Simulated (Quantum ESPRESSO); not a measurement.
Checking a run of Quantum ESPRESSO on BaSn5 (P6/mmm, 6 atoms in the cell). The aim is a self-consistent single point with DFT, PBEsol, plane waves, GBRV 1.5 ultrasoft (PBESOL) pseudopotentials.

Cell that was meant: a = 5.3873 Å, b = 5.3874 Å, c = 7.3131 Å, α = 90.00°, β = 90.00°, γ = 120.00°.

Part of the input:

```fortran
  ecutrho = 200
  occupations = 'smearing'
  smearing = 'mp'
  degauss = 0.1
/
&ELECTRONS
  conv_thr = 1.0e-11
```

Output (repeated stretches shortened):

```
     G-vector sticks info
     --------------------
     sticks:   dense  smooth     PW     G-vecs:    dense   smooth      PW
   [... lines left out ...]
        k(    2) = (   0.0000000   0.0000000   0.2455584), wk =   0.0533333
        k(    3) = (   0.0000000   0.2309401   0.0000000), wk =   0.1600000
   [... 7 lines left out ...]

     Dense  grid:    59283 G-vectors     FFT dimensions: (  45,  45,  64)

     Smooth grid:    42409 G-vectors     FFT dimensions: (  45,  45,  60)

     Initial potential from superposition of free atoms

     starting charge      74.9860, renormalised to      80.0000

     negative rho (up, down):  1.018E-01 0.000E+00
     Self-consistent Calculation

     iteration #  1     ecut=    40.00 Ry     beta= 0.70

     negative rho (up, down):  8.633E-02 0.000E+00

     total energy              =    -863.72087771 Ry
     estimated scf accuracy    <       3.86354473 Ry

     iteration #  2     ecut=    40.00 Ry     beta= 0.70

     negative rho (up, down):  8.615E-02 0.000E+00

     total energy              =    -864.78047882 Ry
     estimated scf accuracy    <       0.38362189 Ry

     iteration #  3     ecut=    40.00 Ry     beta= 0.70

     negative rho (up, down):  8.618E-02 0.000E+00

     total energy              =    -864.82415145 Ry
     estimated scf accuracy    <       0.16739334 Ry

   [... 10 blocks of this kind left out ...]

     iteration # 14     ecut=    40.00 Ry     beta= 0.70

     negative rho (up, down):  8.645E-02 0.000E+00

     total energy              =    -864.86265390 Ry
     estimated scf accuracy    <          1.2E-11 Ry

     iteration # 15     ecut=    40.00 Ry     beta= 0.70

     negative rho (up, down):  8.645E-02 0.000E+00
     End of self-consistent calculation

     the Fermi energy is     9.9683 ev

!    total energy              =    -864.86265390 Ry
     estimated scf accuracy    <          6.5E-13 Ry
     smearing contrib. (-TS)   =       0.01230489 Ry
     internal energy E=F+TS    =    -864.87495879 Ry

     convergence has been achieved in  15 iterations

     negative rho (up, down):  8.645E-02 0.000E+00

     Forces acting on atoms (cartesian axes, Ry/au):

     atom    1 type  1   force =    -0.00000000    0.00000000    0.00000000
     atom    2 type  2   force =    -0.00000000   -0.00000000   -0.00044830
     atom    3 type  2   force =     0.00000000   -0.00000000    0.00044830
     atom    4 type  2   force =     0.00000000    0.00000000   -0.00044830
   [... lines left out ...]
     Total force =     0.000897     Total SCF correction =     0.000000
   [... lines left out ...]

     negative rho (up, down):  8.645E-02 0.000E+00
          total   stress  (Ry/bohr**3)                   (kbar)     P=      -19.09
  -0.00010580  -0.00000000   0.00000000          -15.56       -0.00        0.00
  -0.00000000  -0.00010580  -0.00000000           -0.00      -15.56       -0.00
   0.00000000  -0.00000000  -0.00017778            0.00       -0.00      -26.15

   JOB DONE.
```

Q: Is this run sound? If not, what is wrong?

A: The run is not sound. The fault is a smearing width that is far too large. A width of 0.1 Ry spreads the occupations far across the Fermi level, which can shift forces and stress even where Methfessel–Paxton smearing leaves the free energy nearly unchanged. To fix it, use a width small against the band features near the Fermi level, with a k-mesh dense enough for it. The run converged in 15 iterations without an error; against the sound input the free energy stays essentially unchanged (within 1 meV/atom), the pressure goes from -2.02 to -1.91 GPa and the largest force goes from 0.179 to 0.012 eV/Å.

The sound input it was made from differs as follows (other fixes are possible):
```diff
-  degauss = 0.1
+  degauss = 0.019992
```

With that input, the run converged in 13 iterations: free energy E − TS -11767.0503 eV; Fermi level (on the code's own zero) 10.02 eV; pressure -2.02 GPa; largest force (vector length) 0.179 eV/Å (DFT, PBEsol, plane waves, GBRV 1.5 ultrasoft (PBESOL) pseudopotentials).

On the sound input: the starting cell comes from a database of computed structures (which also holds hypothetical and non-ambient phases and stackings), without a prior relaxation at this level. Both runs use a 5 × 5 × 3 k-mesh, whose convergence was not tested. In a metal, so coarse a mesh can itself shift the forces at the smaller width, so the change in force needn't come from the smearing alone, and 0.179 eV/Å needn't be a converged value.
